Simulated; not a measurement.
A 49-atom cell of H interstitial started on S in monolayer 1H WS2, charge 0, off equilibrium (a step of a relaxation). Method: PBE, PAW (plane waves to 420 eV). 3×3×1 Γ-centred k-points, spin-polarised from a moment of 1 μB. The relaxation began from host sites, with small random moves. Other starts of this defect can end lower.

```
49
Lattice="12.750 0.000 0.000 -6.375 11.041 0.000 0.000 0.000 20.000" Properties=species:S:1:pos:R:3 pbc="T T T"
W      0.001     1.826    10.034
S      1.592     0.990    11.671
S      1.592     0.908     8.458
W     -1.596     4.580    10.001
S     -0.007     3.676    11.586
S      0.003     3.651     8.441
W     -3.186     7.330     9.987
S     -1.598     6.423    11.569
S     -1.589     6.411     8.421
W     -4.782    10.065     9.953
S     -3.200     9.171    11.558
S     -3.180     9.165     8.407
W      3.184     1.826    10.034
S      4.788     0.888    11.584
S      4.771     0.900     8.445
W      1.592     4.581    10.013
S      3.192     3.676    11.586
S      3.182     3.651     8.442
W     -0.002     7.338     9.998
S      1.593     6.429    11.575
S      1.592     6.415     8.430
W     -1.604    10.095    10.001
S     -0.005     9.177    11.570
S     -0.003     9.182     8.431
W      6.371     1.817    10.009
S      7.968     0.895    11.576
S      7.968     0.899     8.438
W      4.782     4.580    10.000
S      6.376     3.661    11.575
S      6.370     3.651     8.431
W      3.187     7.338     9.998
S      4.783     6.423    11.569
S      4.775     6.411     8.422
W      1.593    10.098    10.003
S      3.191     9.177    11.570
S      3.188     9.182     8.431
W      9.564     1.818    10.009
S     11.147     0.888    11.585
S     11.163     0.901     8.444
W      7.968     4.573     9.997
S      9.559     3.661    11.575
S      9.565     3.651     8.431
W      6.372     7.330     9.987
S      7.968     6.416    11.560
S      7.968     6.407     8.419
W      4.790    10.095    10.001
S      6.386     9.171    11.558
S      6.365     9.165     8.407
H      1.591     2.017    12.702
```

### Question
Which atoms (counted from 1) feel the largest forces, and how much energy is released by the end of this relaxation?

### Answer

```
atom     Fx     Fy     Fz  size (eV/Å)
----  -----  -----  -----  -----------
S2     0.00   0.17   0.32         0.37
W10    0.00  -0.04  -0.13         0.14
H49    0.00  -0.06  -0.07         0.09
W13    0.01   0.01  -0.09         0.09
W1    -0.01   0.01  -0.09         0.09
W16    0.00   0.04  -0.06         0.07
```
Relaxation lowers the energy by 0.010 eV.
